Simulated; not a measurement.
Brucite Mg(OH)2 (model structure) was calculated with PBEsol (plane waves, PAW).

Rigid layers of the crystal as relaxed at this level are moved apart or together:

| run | k mesh | layer repeat (Å) | energy against free layers (meV/Å²) | gap on the mesh (eV) |
|---|---|---|---|---|
| 1 | 12×12×8 | 4.47 | -21.19 | 4.525 |
| 2 | 12×12×8 | 4.62 | -21.83 | 4.318 |
| 3 | 12×12×8 | 4.77 | -20.40 | 4.110 |
| 4 | 12×12×8 | 4.97 | -17.03 | 3.844 |
| 5 | 12×12×6 | 5.27 | -11.51 | 3.501 |
| 6 | 12×12×6 | 5.77 | -4.84 | 3.114 |
| 7 | 12×12×6 | 6.77 | -0.22 | 2.861 |
| 8 | 12×12×4 | 8.77 | 0.62 | 2.920 |

The lowest energy of these points lies at a layer repeat of 4.62 Å. The layers keep their shape from the crystal and are strained once apart (at 8.77 Å a force of 0.45 eV/Å acts on each H), so the small positive energy at the far end is no sign that distant layers repel each other.

A model structure was made by putting elements into a prototype or built by hand; it is no filed structure, need not be a known phase, and can be a saddle point held by its symmetry.
